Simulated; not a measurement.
Input and output of a self-consistent single point for a (001) slab of Sc (cut from a parent of space group no. 194; 4 atoms in the cell) (unnamed code)

Computed with PBE (plane waves, PAW; the unnamed code).

Input:

Unnamed-code input:
```yaml
# Sc
crystal:
  lattice:
    - [3.31993000, 0.00000000, 0.00000000]
    - [-1.65996500, 2.87514400, 0.00000000]
    - [0.00000000, 0.00000000, 21.92871600]
  atoms:
    - { symbol: Sc, position: [0.66666700, 0.33333300, 0.43973900] }
    - { symbol: Sc, position: [0.33333300, 0.66666700, 0.31921600] }
    - { symbol: Sc, position: [0.66666700, 0.33333300, 0.68078400] }
    - { symbol: Sc, position: [0.33333300, 0.66666700, 0.56026100] }
basis:
  ecutwfc: 420.0
kpoints:
  mp_grid: { grid: [10, 10, 1] }
hamiltonian:
  xc: pbe
  pseudopotentials: { kind: paw }
scf:
  occupations: { method: fermi_dirac, width: 0.1 }
output:
  forces: true
  eigenvalues: true
  stress: true
```

Output (repeated stretches shortened):

```
WARN the atoms were moved onto the symmetric positions of the space group found under crystal.symmetry.tolerance 1.0e-5 (fractional …
WARN dft: RAYON_NUM_THREADS=1 ignored (pool sized by the plan → 1); use --threads N
Pseudopotentials: kind: paw
Pseudopotential: Sc, paw, valence charge 11
Crystal: 4 atoms, lattice volume = 209.316 Å³
Basis set: ecut = 420 eV, 4177 PW (Γ), exchange–correlation on 48×48×300 points (8 copies of the dense FFT grid, shifted against one another)
Bands: 27, of which v1, the nominal top of the filled ones, is band 22 counted from 1 (21 counted from 0)
Symmetry: 12 space group operations
Space group: P-3m1 (ITA 164), of the structure as read, at distance tolerance 5.9e-5 Å
k-points: 14 of 100
Initial density: superposition of atomic densities (neutral atoms: chi_scale 0, normalization atom), corrected by the library's trained network
Initial wavefunctions: pseudopotential atomic-orbital guess
Eigensolver: davidson
Functional: x = pbe(κ = 0.804, μ = 0.2195149727645171), c = pbe(β = 0.06672455060314922)
SCF iter   1: F=—  HF=-8541.861001 eV  |F-HF|=—  |Δ(HF+E_count)|=         —  Δρ=2.76e-3  dr2=6.55e-2  ethr=1.77e-3  ⟨swp⟩=5.9  Hψ=3764  notcnv=0
all-band conjugate gradients solve this SCF's bands
automatic band count: the SCF goes on with 32 bands, as 27 were too few: the levels above may hold too much charge
preconditioner: auto → LDOS
SCF iter   2: F=—  HF=-8541.858343 eV  |F-HF|=—  |Δ(HF+E_count)|=   2.66e-3  Δρ=1.20e-3  dr2=2.00e-3  ethr=1.49e-4  ⟨swp⟩=1.7  Hψ=578  notcnv=0
SCF iter   3: F=—  HF=-8541.858593 eV  |F-HF|=—  |Δ(HF+E_count)|=   2.50e-4  Δρ=3.42e-4  dr2=3.04e-4  ethr=4.54e-6  ⟨swp⟩=2.1  Hψ=714  notcnv=0
SCF iter   4: F=—  HF=-8541.858585 eV  |F-HF|=—  |Δ(HF+E_count)|=   7.96e-6  Δρ=1.47e-4  dr2=1.63e-4  ethr=6.92e-7  ⟨swp⟩=2.0  Hψ=708  notcnv=0
SCF iter   5: F=—  HF=-8541.858587 eV  |F-HF|=—  |Δ(HF+E_count)|=   2.01e-6  Δρ=3.74e-5  dr2=8.31e-6  ethr=3.71e-7  ⟨swp⟩=2.2  Hψ=703  notcnv=0
SCF iter   6: F=—  HF=-8541.858466 eV  |F-HF|=—  |Δ(HF+E_count)|=   1.21e-4  Δρ=1.31e-5  dr2=1.02e-6  ethr=1.89e-8  ⟨swp⟩=2.1  Hψ=540  notcnv=0
SCF iter   7: F=—  HF=-8541.858467 eV  |F-HF|=—  |Δ(HF+E_count)|=   1.84e-7  Δρ=8.10e-6  dr2=5.25e-7  ethr=2.31e-9  ⟨swp⟩=3.0  Hψ=807  notcnv=0
SCF iter   8: F=-8541.858467 eV  HF=-8541.858467 eV  |F-HF|=9.96e-9  |Δ(HF+E_count)|=   1.50e-8  Δρ=2.59e-6  dr2=1.92e-8  ethr=2.27e-10  ⟨swp⟩=4.9  Hψ=1681  notcnv=0
SCF 1 converged in 8 iterations: F = -8541.858467 eV  dr2 = 1.92e-8
SCF converged after 8 iterations
Free energy (F): -8541.858467 eV
Harris-Foulkes:  -8541.858467 eV  (|F-HF|=9.96e-9)
Internal energy: -8541.534254 eV  (E = F + TS)
E sigma→0 (E₀):  -8541.696361 eV
Entropy (-TS):   -0.324212 eV (-81.053 meV/atom)
Fermi energy:    2.644051 eV
--- Per-component energies (eV) ---
  E_band       = -973.334024
  E_kinetic    = 1037.172914
  E_local      = -22168.454586  (includes V_loc(G=0)·N_el)
  E_nonlocal   = 333.817453
  E_hartree    = 10399.935646
  E_xc         = -413.568241
  E_vxc        = -511.526873  (∫ρ·V_xc dr)
  E_paw        = -3821.929217  (= ΣΔE_a)
  E_vpaw       = -464.206240  (= ΣTr[D̂ρ^β])
  E_aug_tail   = 0.000043  (compensation charges beyond the density's cutoff)
  E_ewald      = 6091.491734
  E_smearing   = -0.324212  (= −TS)
  E_closure    = 0.000000  (closes the sum)
  Σ components = -8541.858467   (vs F -8541.858467, Δ=0.00e0)
--- Forces (eV/Å), atoms counted from 1 ---
  atom   1  Sc     0.00000000    -0.00000000    -0.20645082
  atom   2  Sc     0.00000000     0.00000000     0.26918355
  atom   3  Sc     0.00000000    -0.00000000    -0.26918355
  atom   4  Sc     0.00000000     0.00000000     0.20645082
  max |Σ_I F_I| component: 0.00e0 eV/Å
--- Stress (GPa, compression-positive) ---
       -0.993249      -0.000000       0.000000
       -0.000000      -0.993249      -0.000000
        0.000000      -0.000000      -1.215893
  P = ⅓ Tr σ = -1.0675 GPa (-10.675 kbar)
  The stress holds the Pulay correction. Without it, at fixed plane waves, as pw.x and ABINIT print it: P = -1.0790 GPa
--- Band table (eV; the first three rows and the last of 14) ---
  k-point 0: bands = ["-47.2314", "-47.2313", "-46.7917", "-46.7622", "-25.9373", "-25.9314", "-25.6860", "-25.6860", "-25.6860", "-25.6860", "-25.4993", "-25.3131", "-25.2661", "-25.2661", "-25.2385", "-25.2385", "-2.1702", "-1.4931", "-0.4835", [...]
  k-point 1: bands = ["-47.2283", "-47.2283", "-46.7881", "-46.7599", "-25.9323", "-25.9274", "-25.7117", "-25.7111", "-25.6918", "-25.6918", "-25.4938", "-25.3216", "-25.2826", "-25.2729", "-25.2613", "-25.2430", "-1.9581", "-1.2870", "-0.2856", [...]
  k-point 2: bands = ["-47.2204", "-47.2204", "-46.7785", "-46.7539", "-25.9196", "-25.9172", "-25.7772", "-25.7759", "-25.7069", "-25.7069", "-25.4823", "-25.3683", "-25.3188", "-25.3010", "-25.2904", "-25.2552", "-1.3532", "-0.7066", "0.2579", [...]
  k-point 13: bands = ["-47.1961", "-47.1961", "-46.7442", "-46.7405", "-25.8873", "-25.8867", "-25.8838", "-25.8836", "-25.8379", "-25.8374", "-25.4789", "-25.4642", "-25.4357", "-25.3860", "-25.3444", "-25.3313", "1.7590", "1.9555", "2.1019", [...]
```

The run converged in 8 iterations.

The starting cell has typed, rounded lattice constants, without a prior relaxation at this level. The slab is cut from that crystal, and its faces are unrelaxed. Its lattice was rescaled by up to half a per cent.
